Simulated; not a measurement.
A run: ZrSe2 with a change (uniaxial strain ε_xx = +5.77 %); PBEsol-D3(BJ) (PAW; 420 eV plane waves; no spin-orbit coupling).

Input:

Input:
```yaml
crystal:
  lattice:
    - [3.8711089021, 0, 0]
    - [-1.9355544511, 3.1695931266, 0]
    - [0, 0, 5.8413048226]
  atoms:
    - { symbol: Zr, position: [0, 0, 0] }
    - { symbol: Se, position: [0.3333333333, 0.6666666667, 0.2753451527] }
    - { symbol: Se, position: [0.6666666667, 0.3333333333, 0.7246548473] }
basis: { ecutwfc: 420, ecutrho_ratio: 4, xc_grid: 2, fft_grid_basis: typed }
kpoints: { mp_grid: { grid: [18, 18, 10] } }
hamiltonian:
  xc: pbesol
  dispersion: d3bj
  pseudopotentials: { kind: paw }
scf: { occupations: { method: fermi_dirac, width: 0.1 }, convergence: { dr2_threshold: 0.0000000003 } }
relax: { f_tol: 0.005, max_steps: 50 }
output: { forces: true, stress: true }
checkpoint: { write: state.ck, write_every: 1000 }
```

Output (explanatory and most iteration lines left out):

```
Relaxation: its limit of steps is 50 (relax.max_steps)
Pseudopotential: Zr, paw, valence charge 12
Pseudopotential: Se, paw, valence charge 16
Crystal: 3 atoms, lattice volume = 71.672 Å³
Basis set: ecut = 420 eV, 1423 PW (Γ), exchange–correlation on 54×50×80 points (8 copies of the dense FFT grid, shifted against one another)
Bands: 27, of which v1, the nominal top of the filled ones, is band 22 counted from 1 (21 counted from 0)
Symmetry: 4 space group operations
Space group: C2/m (ITA 12), of the structure as read, at distance tolerance 4.2e-5 Å
k-points: 866 of 3240
Functional: x = pbesol(κ = 0.804, μ = 0.12345679012345678), c = pbesol(β = 0.046)
SCF iter   1: F=—  HF=-14982.179779 eV  |F-HF|=—  |Δ(HF+E_count)|=         —  Δρ=2.37e-3  dr2=4.59e-3  ethr=1.77e-3  ⟨swp⟩=5.3  Hψ=85620  notcnv=0
SCF iter   2: F=—  HF=-14982.178804 eV  |F-HF|=—  |Δ(HF+E_count)|=   9.75e-4  Δρ=1.38e-3  dr2=1.35e-3  ethr=1.04e-5  ⟨swp⟩=2.2  Hψ=48415  notcnv=0
SCF 1 converged in 9 iterations: F = -14982.178735 eV  dr2 = 1.53e-10
relax step   1: F+E_penalty+E_count = -14982.17873482 eV  Δ(F+E_penalty+E_count) = +0.000e0 eV  max|allowed force component| = 4.611e-1 eV/Å  Δτ_max = 0.0000 Å  (9 SCF iters, accepted)
Crystal: 3 atoms, lattice volume = 71.672 Å³
SCF iter   1: F=—  HF=-14982.090239 eV  |F-HF|=—  |Δ(HF+E_count)|=         —  Δρ=1.15e-2  dr2=7.58e-2  ethr=1.83e-4  ⟨swp⟩=1.0  Hψ=96856  notcnv=0
SCF iter   2: F=—  HF=-14982.070155 eV  |F-HF|=—  |Δ(HF+E_count)|=   2.01e-2  Δρ=6.11e-3  dr2=2.47e-2  ethr=1.72e-4  ⟨swp⟩=2.0  Hψ=26850  notcnv=0
SCF 2 converged in 11 iterations: F = -14982.062955 eV  dr2 = 6.50e-11
relax step   2: F+E_penalty+E_count = -14982.06295472 eV  Δ(F+E_penalty+E_count) = +1.158e-1 eV  max|allowed force component| = 1.220e0 eV/Å  Δτ_max = 0.1714 Å  (11 SCF iters, rejected (line search))
Crystal: 3 atoms, lattice volume = 71.672 Å³
SCF iter   1: F=—  HF=-14982.216969 eV  |F-HF|=—  |Δ(HF+E_count)|=         —  Δρ=7.61e-3  dr2=3.11e-2  ethr=7.31e-4  ⟨swp⟩=3.7  Hψ=64219  notcnv=0
SCF iter   2: F=—  HF=-14982.207823 eV  |F-HF|=—  |Δ(HF+E_count)|=   9.15e-3  Δρ=4.02e-3  dr2=1.13e-2  ethr=7.08e-5  ⟨swp⟩=1.8  Hψ=31901  notcnv=0
SCF 3 converged in 11 iterations: F = -14982.204620 eV  dr2 = 3.39e-11
relax step   3: F+E_penalty+E_count = -14982.20461972 eV  Δ(F+E_penalty+E_count) = -2.588e-2 eV  max|allowed force component| = 5.976e-2 eV/Å  Δτ_max = 0.0605 Å  (11 SCF iters, accepted)
Crystal: 3 atoms, lattice volume = 71.672 Å³
SCF iter   1: F=—  HF=-14982.204986 eV  |F-HF|=—  |Δ(HF+E_count)|=         —  Δρ=4.27e-4  dr2=1.10e-4  ethr=2.18e-6  ⟨swp⟩=2.0  Hψ=47962  notcnv=0
SCF iter   2: F=—  HF=-14982.204959 eV  |F-HF|=—  |Δ(HF+E_count)|=   2.76e-5  Δρ=2.22e-4  dr2=3.43e-5  ethr=2.51e-7  ⟨swp⟩=1.0  Hψ=30311  notcnv=0
SCF 4 converged in 8 iterations: F = -14982.204949 eV  dr2 = 2.00e-10
relax step   4: F+E_penalty+E_count = -14982.20494931 eV  Δ(F+E_penalty+E_count) = -3.296e-4 eV  max|allowed force component| = 4.818e-3 eV/Å  Δτ_max = 0.0062 Å  (8 SCF iters, accepted)
SCF converged after 8 iterations
Free energy (F): -14982.204949 eV
Internal energy: -14982.193962 eV  (E = F + TS)
E sigma→0 (E₀):  -14982.199456 eV
Entropy (-TS):   -0.010987 eV (-3.662 meV/atom)
Fermi energy:    9.934243 eV
  E_disp       = -1.169348  (pairwise vdW)
--- Forces (eV/Å), atoms counted from 1 ---
  atom   1  Zr    -0.00000000     0.00000000     0.00000000
  atom   2  Se    -0.00000000     0.00481772    -0.00386889
  atom   3  Se     0.00000000    -0.00481772     0.00386889
--- Stress (GPa, compression-positive) ---
       -5.898542      -0.000000      -0.000000
       -0.000000      -1.276307       0.330747
       -0.000000       0.330747      -0.802447
  P = ⅓ Tr σ = -2.6591 GPa (-26.591 kbar)
--- Relaxed structure (4 steps of the walk, 3 accepted, 0 SCFs on fresh bases) ---
  atoms:
    - { symbol: Zr, position: [4.3472420653202945e-30, -4.187762788875685e-41, 0.0] }
    - { symbol: Se, position: [0.3381498210417972, 0.6762996420835944, 0.26760968705502924] }
    - { symbol: Se, position: [0.6618501789582029, 0.3237003579164055, 0.7323903129449707] }
```

Stability against distortions was not tested. All final runs are without spin polarisation. The cell was made from ZrSe₂ in the CdI2 type structure (space group P-3m1, No. 164; layered, stacked along the Cartesian z axis) by this change: uniaxial strain ε_xx = +5.77 %.
